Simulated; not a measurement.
A self-consistent single point of YCo2Ge2 (I4/mmm, 5 atoms in the cell) with the unnamed code.

Computed with PBEsol, PAW files made with PBE (plane waves; the unnamed code).

```xyz
5
Lattice="-1.9719 1.9719 5.0421 1.9719 -1.9719 5.0421 1.9719 1.9719 -5.0421" Properties=species:S:1:pos:R:3 pbc="T T T"
Y      0.0000     0.0000     0.0000
Co     0.0000     1.9719     2.5210
Co     1.9719     0.0000     2.5210
Ge     0.0000     0.0000     6.3417
Ge     0.0000     0.0000     3.7424
```

Reference input (self-consistent single point, DFT, LDA (PW92), plane waves, PAW files made with PBE): kpoints.mp_grid.grid = 7 7 7; hamiltonian.xc = lda; hamiltonian.pseudopotentials = {kind: paw} (the program's default PAW files); scf.occupations.method = gaussian; scf.occupations.width = 0.2 eV. This run's input differs from it in these lines:

Unnamed-code input:
```diff
@@ -15,3 +15,3 @@
 hamiltonian:
-  xc: lda
+  xc: pbesol
   pseudopotentials: { paw: { folder: ./paw }, kind: paw }
```

Output, abridged:

```
SCF iter   1: F=—  HF=-22492.332782 eV  |F-HF|=—  |Δ(HF+E_count)|=         —  Δρ=9.40e-2  dr2=8.09e0  ethr=3.10e-3  ⟨swp⟩=5.1  Hψ=5544  notcnv=0
all-band conjugate gradients solve this SCF's bands
preconditioner: auto → Kerker (q_TF=auto, 2.696 Å⁻¹)
SCF iter   2: F=—  HF=-22491.869387 eV  |F-HF|=—  |Δ(HF+E_count)|=   4.63e-1  Δρ=4.82e-2  dr2=2.65e0  ethr=3.10e-3  ⟨swp⟩=2.8  Hψ=3148  notcnv=0  defer=52
   [... lines left out ...]
SCF iter   7: F=—  HF=-22491.508978 eV  |F-HF|=—  |Δ(HF+E_count)|=   9.49e-5  Δρ=3.02e-4  dr2=9.73e-5  ethr=1.12e-6  ⟨swp⟩=2.7  Hψ=2870  notcnv=0  defer=51
SCF iter   8: F=—  HF=-22491.508960 eV  |F-HF|=—  |Δ(HF+E_count)|=   1.81e-5  Δρ=1.15e-4  dr2=5.33e-6  ethr=1.33e-7  ⟨swp⟩=2.0  Hψ=2113  notcnv=0  defer=51
SCF iter   9: F=—  HF=-22491.508957 eV  |F-HF|=—  |Δ(HF+E_count)|=   2.81e-6  Δρ=2.61e-5  dr2=4.03e-7  ethr=7.30e-9  ⟨swp⟩=2.0  Hψ=3164  notcnv=0  defer=51
SCF iter  10: F=-22491.508957 eV  HF=-22491.508957 eV  |F-HF|=1.25e-8  |Δ(HF+E_count)|=   9.82e-8  Δρ=4.96e-6  dr2=2.52e-8  ethr=1.37e-10  ⟨swp⟩=9.4  Hψ=7462  notcnv=0
SCF 1 converged in 10 iterations: F = -22491.508957 eV  dr2 = 2.52e-8
Free energy (F): -22491.508957 eV
Internal energy: -22491.435639 eV  (E = F + TS)
E sigma→0 (E₀):  -22491.472298 eV
Entropy (-TS):   -0.073318 eV (-14.664 meV/atom)
Fermi energy:    14.458227 eV
--- Forces (eV/Å), atoms counted from 1 ---
  atom   1  Y      0.00000000     0.00000000     0.00000000
  atom   2  Co     0.00000000    -0.00000000     0.00000000
  atom   3  Co     0.00000000    -0.00000000     0.00000000
  atom   4  Ge    -0.00000000     0.00000000    -0.00552426
  atom   5  Ge     0.00000000    -0.00000000     0.00552426
--- Stress (GPa, compression-positive) ---
       -3.594851       0.000000       0.000000
        0.000000      -3.594851       0.000000
        0.000000       0.000000      -3.559622
  P = ⅓ Tr σ = -3.5831 GPa (-35.831 kbar)
  The stress holds the Pulay correction. Without it, at fixed plane waves, as pw.x and ABINIT print it: P = -3.6529 GPa
```

The run converged in 10 iterations. Against the reference run the pressure goes from -7.77 to -3.58 GPa and the largest force goes from 0.220 to 0.006 eV/Å.

The starting cell comes from a database of computed structures (which also holds hypothetical and non-ambient phases and stackings), without a prior relaxation at this level. Its lattice was rescaled by a random factor within 2.5 % of one. Spin polarisation is off. With a pressure of about -4 GPa the cell is away from its equilibrium volume at this level. The unnamed code's pressure includes its estimate of the finite-basis (Pulay) stress.
